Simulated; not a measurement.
The slab is Si(100) surface of dimers buckled in the p(2x2) pattern, one row of 4 dimers, 5 layers, bottom layer H-capped and fixed; cell 7.7 x 15.3 Å; about 6 Å thick over the host's atoms, 24 atoms held; the lower dihydride is canted and the layers over it are shifted sideways by a few tenths of an Å, alike in all states. Computed with PBE-D3(BJ) (plane waves to 420 eV, PAW). Sampling: 2x1x1 k points. The slab states were run without spin polarisation. A thicker slab, a larger cell or a denser mesh can move such energies by a tenth of an eV or more. Electronic energies at 0 K: ends relaxed, saddle points by climbing-image NEB or a search from the band's top, no zero-point energy. The saddle order is not shown. The ends were relaxed from one prepared geometry each.

Elementary step: CO2 binds by two atoms to two surface sites (intradimer). Bonds to break: none. Bonds to form or keep: Si(28)-C(a0), Si(30)-O(a1).

Relaxed start, atoms near the reaction:

| atom | x (Å) | y (Å) | z (Å) |
|---|---|---|---|
| Si(1) | 1.954 | 4.494 | 7.171 |
| Si(3) | 4.191 | 4.501 | 7.900 |
| Si(5) | 1.066 | 6.526 | 6.426 |
| Si(7) | 4.685 | 6.292 | 6.397 |
| Si(9) | 2.877 | 6.273 | 4.883 |
| Si(11) | 6.719 | 6.381 | 5.159 |
| Si(28) | 1.552 | 8.320 | 7.924 |
| Si(29) | 1.960 | 12.152 | 7.173 |
| Si(30) | 3.804 | 8.324 | 7.188 |
| Si(31) | 4.193 | 12.154 | 7.909 |
| Si(32) | 1.062 | 10.116 | 6.420 |
| Si(34) | 4.685 | 10.354 | 6.425 |
| Si(36) | 2.870 | 10.105 | 4.892 |
| Si(38) | 6.704 | 10.214 | 5.164 |
| Si(40) | 2.866 | 8.181 | 3.562 |
| C(a0) | 4.065 | 7.281 | 10.476 |
| O(a1) | 4.836 | 7.854 | 9.798 |
| O(a2) | 3.307 | 6.715 | 11.158 |

**Question.** Predict the barrier and the reaction energy of this step.

**Answer.** Barrier 0.21 eV forward and 0.98 eV back, reaction energy -0.76 eV. This adsorbed start lies 0.05 eV over the lowest one found with the same atoms.

**Question.** How long are the bonds that change, at the top of the path?

**Answer.** 
| pair | start (Å) | top (Å) | end (Å) |
|---|---|---|---|
| Si(28)-C(a0) | 3.73 | 2.91 | 2.00 |
| Si(30)-O(a1) | 2.85 | 2.13 | 1.76 |
